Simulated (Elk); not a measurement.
## Elk run on TiTe₂ (P1, 3 atoms in the cell): self-consistent single point

Method: PBE, all-electron FP-LAPW, Elk's shipped species files, APW+lo basis with extra local orbitals in Elk 10.2.4.

The input file:

```
tasks
  0

xctype
  20

tforce
  .true.

rgkmax
  8.0

gmaxvr
  18.0

lmaxapw
  10

lmaxo
  8

nxlo
  2

lorbcnd
  .true.

lradstp
  2

nrmtscf
  2.0

rmtscf
  0.98

lmaxi
  4

stype
  0

swidth
  0.00499791

scale
  7.226709533

avec
    1.0000000000    0.0000000003    0.0000000000
   -0.5000000003    0.8660254036    0.0000000000
    0.0000000000    0.0000000000    1.7567680670

sppath
  './'

atoms
  2   : nspecies
  'Ti.in'   : spfname
  1   : natoms; atposl, bfcmt below
  -0.0040930000  0.0008600000  -0.0001710000    0.0 0.0 0.0
  'Te.in'   : spfname
  2   : natoms; atposl, bfcmt below
  0.6687830000  0.3307950000  0.7499830000    0.0 0.0 0.0
  0.3353100000  0.6683450000  0.2501880000    0.0 0.0 0.0

ngridk
  6 6 3
```

Output (repeated stretches shortened):

```
│ Elk code version 10.2.4 │

All units are atomic (Hartree, Bohr, etc.)

│ Ground-state run starting from atomic densities │

Lattice vectors :
   7.226709533      0.2168012860E-08   0.000000000
  -3.613354769       6.258514040       0.000000000
   0.000000000       0.000000000       12.69565254

Unit cell volume      :    574.2048521
Brillouin zone volume :   0.4319890585

Muffin-tin inner radius fraction :   0.1000000000E-01

Nuclei treated as point charges

Species :    1 (Ti)
 parameters loaded from : Ti.in
 name : titanium
 nuclear charge    :   -22.00000000
 electronic charge :    22.00000000
 atomic mass :    87256.20310
 muffin-tin radius :    2.352000000
 number of radial points in muffin-tin :    999
 atomic positions (lattice), magnetic fields (Cartesian) :
   1 :   0.00000000  0.00000000  0.00000000    0.00000000  0.00000000  0.00000000

Species :    2 (Te)
 parameters loaded from : Te.in
 name : tellurium
 nuclear charge    :   -52.00000000
 electronic charge :    52.00000000
 atomic mass :    232600.5707
 muffin-tin radius :    2.548000000
 number of radial points in muffin-tin :   1199
 atomic positions (lattice), magnetic fields (Cartesian) :
   1 :   0.67287600  0.32993500  0.75015400    0.00000000  0.00000000  0.00000000
   2 :   0.33940300  0.66748500  0.25035900    0.00000000  0.00000000  0.00000000

Total number of atoms per unit cell :    3

Spin treatment :
 spin-unpolarised

Number of Bravais lattice symmetries :   24
Number of crystal symmetries         :    1
Crystal has no inversion symmetry
Complex Hermitian eigensolver will be used

k-point grid :      6     6     3
k-point offset :    0.000000000       0.000000000       0.000000000
k-point set is reduced with full crystal symmetry group
Total number of k-points :      108

Muffin-tin radius times maximum |G+k| :    8.000000000
 using average radius
Maximum |G+k| for APW functions       :    3.222341568
   [... lines left out ...]
 potential will be trimmed for |G| > 2 gkmax
Constant for pseudocharge density :   11
Radial integration step length :    2

G-vector grid sizes :     42    42    75
Number of G-vectors :    56563

Maximum angular momentum used for
 APW functions                      :   10
 outer part of muffin-tin           :    8
 inner part of muffin-tin           :    4

Total nuclear charge    :   -126.0000000
Total core charge       :    82.00000000
Total valence charge    :    44.00000000
Total excess charge     :    0.000000000
Total electronic charge :    126.0000000

Effective Wigner radius, rₛ :    1.028495907

Number of empty states         :   12
Total number of valence states :   34
Total number of core states    :   82

Conduction state local-orbitals added automatically
Total number of local-orbitals :  334

Exchange-correlation functional :     20     0     0
 Perdew-Burke-Ernzerhof, Phys. Rev. Lett. 77, 3865 (1996)
 gradient requirement :    1
 generalised gradient approximation (GGA)

Smearing type :    0
 Gaussian
Smearing width :   0.4997910000E-02
Effective electronic temperature (K) :    1578.215154

Mixing type :    3
 Broyden mixing, J. Phys. A: Math. Gen. 17, L317 (1984)

Kohn-Sham potential initialised from atomic data
│ Self-consistent loop started │
│ Loop number : 1 │
 total energy                :     -14460.0170329
│ Loop number : 2 │
 total energy                :     -14459.9205571
RMS change in Kohn-Sham potential (target) :   0.1382913309     (  0.1000000000E-05)
Absolute change in total energy (target)   :   0.9647585266E-01 (  0.1000000000E-03)
│ Loop number : 3 │
 total energy                :     -14459.8829364
RMS change in Kohn-Sham potential (target) :   0.1391373065     (  0.1000000000E-05)
Absolute change in total energy (target)   :   0.6173965262E-01 (  0.1000000000E-03)
│ Loop number : 4 │
 total energy                :     -14458.8414371
RMS change in Kohn-Sham potential (target) :   0.1284064068     (  0.1000000000E-05)
Absolute change in total energy (target)   :    1.056934173     (  0.1000000000E-03)
│ Loop number : 5 │
 total energy                :     -14453.9566257
RMS change in Kohn-Sham potential (target) :   0.6901453747E-01 (  0.1000000000E-05)
Absolute change in total energy (target)   :    5.149044967     (  0.1000000000E-03)
   [... lines left out ...]
Absolute change in total energy (target)   :   0.2858125796E-02 (  0.1000000000E-03)
│ Loop number : 14 │
 total energy                :     -14447.7801578
RMS change in Kohn-Sham potential (target) :   0.1451692519E-04 (  0.1000000000E-05)
Absolute change in total energy (target)   :   0.1062611685E-02 (  0.1000000000E-03)
│ Loop number : 15 │
 total energy                :     -14447.7798667
RMS change in Kohn-Sham potential (target) :   0.9483271475E-06 (  0.1000000000E-05)
Absolute change in total energy (target)   :   0.5568131601E-03 (  0.1000000000E-03)
│ Loop number : 16 │
 total energy                :     -14447.7797416
RMS change in Kohn-Sham potential (target) :   0.1143516709E-05 (  0.1000000000E-05)
Absolute change in total energy (target)   :   0.2643210337E-03 (  0.1000000000E-03)
│ Loop number : 17 │
 total energy                :     -14447.7797127
RMS change in Kohn-Sham potential (target) :   0.3163806496E-06 (  0.1000000000E-05)
Absolute change in total energy (target)   :   0.9495107770E-04 (  0.1000000000E-03)
Convergence targets achieved

│ Loop number : 18 │

Energies :
 Fermi                       :     0.224054218432
 sum of eigenvalues          :     -8754.66678453
 electron kinetic            :      15237.5614474
 core electron kinetic       :      14833.1711897
 Coulomb                     :     -29290.7339958
 Coulomb potential           :     -23477.6174660
 nuclear-nuclear             :     -1176.99527165
 electron-nuclear            :     -32749.8599823
 Hartree                     :      4636.12125813
 Madelung                    :     -17551.9252628
 xc potential                :     -514.610765892
 exchange                    :     -388.033560943
 correlation                 :     -6.57361427815
 total energy                :     -14447.7797236

Density of states at Fermi energy :    46.34245839
 (states/Hartree/unit cell)

Estimated indirect band gap :   0.3568583976E-02
 from k-point     97 to k-point     22
Estimated direct band gap   :   0.1373496192E-01
 at k-point     31

Charges :
 core                        :    82.00000000
 valence                     :    44.00000000
 interstitial                :    6.144127220
 muffin-tins (core leakage)
  species :    1 (Ti)
   atom    1                 :    20.16096397     (  0.1014113238E-08)
  species :    2 (Te)
   atom    1                 :    49.84823118     (  0.5369013953E-03)
   atom    2                 :    49.84667763     (  0.5368197272E-03)
 total in muffin-tins        :    119.8558728
 total calculated charge     :    125.9988080
 total charge                :    126.0000000
 error                       :   0.1191985604E-02

│ Self-consistent loop stopped │

Forces :
 species :    1 (Ti)
  atom :    1
   Hellmann-Feynman          :     0.00064254   -0.00012704    0.00035790
   IBS                       :     0.00196275   -0.00029719    0.00000874
   total force               :     0.00260529   -0.00042423    0.00036664
   total magnitude           :     0.00266495
 species :    2 (Te)
  atom :    1
   Hellmann-Feynman          :     0.01297630   -0.00516213    0.10778586
   IBS                       :    -0.01467050    0.00599663   -0.11068674
   total force               :    -0.00169420    0.00083450   -0.00290088
   total magnitude           :     0.00346148
  atom :    2
   Hellmann-Feynman          :     0.00886312    0.00143429   -0.10490063
   IBS                       :    -0.00977421   -0.00184456    0.10743486
   total force               :    -0.00091109   -0.00041027    0.00253424
   total magnitude           :     0.00272411
```

The run converged in 18 iterations. The count includes the last loop, which Elk runs after its targets are met.

The starting cell comes from a database of computed structures (which also holds hypothetical and non-ambient phases and stackings), without a prior relaxation at this level. Its atoms were displaced at random from the sites of space group no. 164. Spin-orbit coupling is off. Spin polarisation is off, so a magnetic state, if there is one, cannot be reached. Values depend on the basis (sphere radii, cutoffs, local orbitals), which need not be converged. The log's line on a gap gives a spacing of levels on this mesh, which the program prints for metals too.

Cost on one core of a shared machine: roughly 10 min.
